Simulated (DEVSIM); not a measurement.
Structure: Al/ZrO2/p-In0.53Ga0.47As capacitor, at 300 K.

```tsv
layer (left to right)	material	thickness (nm)	Na (cm⁻³)
1	ZrO2	6.00	-
2	In0.53Ga0.47As	2300	5.9e16
```

Metal gate on the left, work function 4.1 eV. Fixed charge at the semiconductor interface 0 cm⁻² (in units of +e); interface traps 1.3e12 cm⁻² eV⁻¹, uniform in energy, neutral level at 0.5 of the gap above the valence band.

Constants are typed, rounded textbook-type inputs, not results; the design itself was drawn at random and stands for no fabricated device. Values at 300 K.

```
parameter      ZrO2  In0.53Ga0.47As
-------------  ----  --------------
gap (eV)        5.7            0.74
affinity (eV)   2.6            4.51
permittivity     25            13.9
Nc (cm⁻³)         -          2.1e17
Nv (cm⁻³)         -          7.7e18
```

Simulated with DEVSIM: 1D Poisson equation in equilibrium, Boltzmann statistics, complete ionisation; no quantum confinement or tunnelling. Metal contacts follow the ideal Schottky-Mott rule: no Fermi-level pinning, no interface dipoles.

The fixed charge was swept, all else fixed.

```json
[
 {"fixed charge (cm^-2)": "-5.7e12", "flat-band voltage (V)": "-0.79"},
 {"fixed charge (cm^-2)": "-2.85e12", "flat-band voltage (V)": "-0.91"},
 {"fixed charge (cm^-2)": "0", "flat-band voltage (V)": "-1.04"},
 {"fixed charge (cm^-2)": "2.85e12", "flat-band voltage (V)": "-1.16"},
 {"fixed charge (cm^-2)": "5.7e12", "flat-band voltage (V)": "-1.29"}
]
```

From the first row to the last the flat-band voltage goes from -0.79 to -1.29.
